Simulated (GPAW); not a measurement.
GPAW run on AlN (F-43m, 2 atoms in the cell): self-consistent single point

Computed with LDA (Perdew-Wang 92), GPAW PAW datasets LDA (gpaw-data 1.0.1) (plane waves; GPAW).

The input file:

```python
from ase import Atoms
from ase.units import GPa
from gpaw import GPAW

atoms = Atoms(['Al', 'N'],
              cell=[[0.000000, 2.183995, 2.183995],
                    [2.183995, 0.000000, 2.183995],
                    [2.183995, 2.183995, 0.000000]],
              scaled_positions=[[0.000000, 0.000000, 0.000000],
                                [0.750000, 0.750000, 0.750000]],
              pbc=True)

calc = GPAW(mode={'name': 'pw', 'ecut': 950},
            xc='LDA',
            kpts=(7, 7, 7),
            occupations={'name': 'fixed-uniform'},
            nbands=-8,
            convergence={'bands': -6},
            symmetry={'symmorphic': False, 'tolerance': 0.0005},
            maxiter=150,
            txt='-')

atoms.calc = calc

energy = atoms.get_potential_energy()
print('Energy (eV):', round(energy, 6))
forces = atoms.get_forces()
print('Forces (eV/Ang):')
print(forces.round(5))
stress = atoms.get_stress()
print('Stress (GPa, Voigt):', (stress / GPa).round(4))
```

Log, with long lists cut:

```
Input parameters:
  convergence: {bands: -6}
  kpts: [7 7 7]
  maxiter: 150
  mode: {ecut: 950,
         name: pw}
  nbands: -8
  occupations: {name: fixed-uniform}
  symmetry: {symmorphic: False,
             tolerance: 0.0005}

species:
  Al:
    name: Aluminium
    Z: 13.0
    valence: 3
    core: 10
    charge: 0.0
    file: Al.LDA.gz

    # Using partial waves for Al as LCAO basis

  N:
    name: Nitrogen
    Z: 7.0
    valence: 5
    core: 2
    charge: 0.0
    file: N.LDA.gz

    # Using partial waves for N as LCAO basis

Reference energy: -8049.295751  # eV

Spin-paired calculation

Convergence criteria:
 Maximum [total energy] change in last 3 cyles: 0.0005 eV / valence electron
 Maximum integral of absolute [dens]ity change: 0.0001 electrons / valence electron
 Maximum integral of absolute [eigenst]ate change: 4e-08 eV^2 / valence electron
 Maximum number of scf [iter]ations: 150

Symmetries present (total): 24
Symmetries with fractional translations: 0
343 k-points: 7 x 7 x 7 Monkhorst-Pack grid
20 k-points in the irreducible part of the Brillouin zone
       k-points in crystal coordinates                weights
   0:     0.00000000    0.00000000    0.00000000          1/343
   1:     0.14285714    0.14285714    0.00000000          6/343
   2:     0.14285714    0.14285714    0.14285714          8/343
   [... 7 lines left out ...]
          ...
  19:     0.42857143    0.42857143    0.42857143          8/343

Wave functions: Plane wave expansion
  Cutoff energy: 950.000 eV
  Number of coefficients (min, max): 1367, 1411
  Pulay-stress correction: 0.000000 eV/Ang^3 (de/decut=0.000000)

Occupation numbers: # Uniform distribution of occupation numbers

Eigensolver

Densities:
  Coarse grid: 24*24*24 grid
  Fine grid: 48*48*48 grid
  Total Charge: 0.000000

Density mixing:
  Method: separate
  Backend: pulay
  Linear mixing parameter: 0.05
  old densities: 5
  Damping of long wavelength oscillations: 50

Hamiltonian:
  XC and Coulomb potentials evaluated on a 48*48*48 grid
  External potential:
    NoExternalPotential

Number of atoms: 2
Number of atomic orbitals: 8
Number of bands in calculation: 12
Number of valence electrons: 8
Bands to converge: 6

Density initialized from atomic densities
  8 bands from LCAO basis set
  4 bands from random numbers

Atomic positions and initial magnetic moments

Positions:
   0 Al     0.000000    0.000000    0.000000    ( 0.0000,  0.0000,  0.0000)
   1 N      3.275993    3.275993    3.275993    ( 0.0000,  0.0000,  0.0000)

Unit cell:
           periodic     x           y           z      points  spacing
  1. axis:    yes    0.000000    2.183995    2.183995    24     0.1051
  2. axis:    yes    2.183995    0.000000    2.183995    24     0.1051
  3. axis:    yes    2.183995    2.183995    0.000000    24     0.1051

  Lengths:   3.088635   3.088635   3.088635
  Angles:   60.000000  60.000000  60.000000

Effective grid spacing dv^(1/3) = 0.1147

     iter     time        total  log10-change:
                         energy   eigst   dens
iter:   1 --:--:--   -18.532402   +0.73
iter:   2 --:--:--   -17.990505   -0.54  -0.56
iter:   3 --:--:--   -16.463275   -1.05  -0.61
iter:   4 --:--:--   -16.415066   -2.10  -1.02
iter:   5 --:--:--   -16.398070   -2.38  -1.20
iter:   6 --:--:--   -16.398564   -3.83  -2.37
iter:   7 --:--:--   -16.398197c  -4.02  -2.18
iter:   8 --:--:--   -16.397838c  -4.27  -2.57
iter:   9 --:--:--   -16.397834c  -6.77  -3.40
iter:  10 --:--:--   -16.397832c  -7.05  -3.52
iter:  11 --:--:--   -16.397831c  -6.52  -3.80
iter:  12 --:--:--   -16.397831c  -7.52c -4.19c

Converged after 12 iterations.

Dipole moment: (1.146573, 1.146573, 1.146573) |e|*Ang

Energy contributions relative to reference atoms: (reference = -8049.295751)

Kinetic:        +18.138772
Potential:      -15.837486
External:        +0.000000
XC:             -18.805907
Entropy (-ST):   +0.000000
Local:           +0.106790
SIC:             +0.000000
--------------------------
Free energy:    -16.397831
Extrapolated:   -16.397831

Showing only first 2 kpts
 Kpt  Band  Eigenvalues  Occupancy
  0     2      5.69105    2.00000
  0     3      5.69105    2.00000
  0     4      9.96069    0.00000
  0     5     18.04781    0.00000

  1     2      5.28934    2.00000
  1     3      5.28934    2.00000
  1     4     11.35200    0.00000
  1     5     16.93327    0.00000

Fermi level: 7.46090

Gap: 3.540 eV
Transition (v -> c):
  (s=0, k=0, n=3, [0.00, 0.00, 0.00]) -> (s=0, k=16, n=4, [0.43, 0.43, 0.00])
Direct/indirect transitions are different
Direct gap: 4.270 eV
Transition at: (s=0, k=0, n=3, [0.00, 0.00, 0.00])
Energy (eV): -16.397831

Forces in eV/Ang:
  0 Al   -0.00000   -0.00000   -0.00000
  1 N    -0.00000    0.00000   -0.00000

Stress tensor:
     0.013995     0.000000     0.000000
     0.000000     0.013995     0.000000
     0.000000     0.000000     0.013995
Stress (GPa, Voigt): [2.2423 2.2423 2.2423 0.     0.     0.    ]
```

The run converged in 12 iterations. This is zinc-blende AlN, not the stable wurtzite phase. Its conduction-band minimum lies at X, which the 7 x 7 x 7 mesh misses, so the printed gap of 3.540 eV, taken over the mesh points only, is above the true LDA gap of this cell. GPAW prints stress with tension positive.

The starting cell comes from a database of computed structures (which also holds hypothetical and non-ambient phases and stackings), without a prior relaxation at this level.
